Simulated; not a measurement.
Data:

```
CELL_PARAMETERS angstrom
     -1.86947     1.84611     4.12342
      1.86947    -1.84611     4.12342
      1.86947     1.84611    -4.12342
ATOMIC_POSITIONS crystal
  Al 0.50000 0.50000 0.00000
  Al 0.74936 0.24936 0.50000
  Al 0.25064 0.75064 0.50000
  V  0.00000 0.00000 0.00000
```

No spin polarisation.

Computed with PBEsol/PAW, no spin-orbit coupling. k-mesh 22×22×22 (Γ-centred); smearing 0.1 eV (Fermi–Dirac).

What band gap does the calculation give?

Zero.

What is the computed stress (xx, yy, zz, yz, xz, xy; compression positive)?

(1.3, 3.0, 0.7, 0.0, 0.0, 0.0) GPa.

The cells carry an imposed strain or load. Whether these cells are dynamically stable was not tested. The final runs are not spin-polarised. The cell was made from Al₃V (space group I4/mmm, No. 139; a cell from a computed database, its experimental status unchecked) by this change: uniaxial strain ε_yy = −1.25 %.
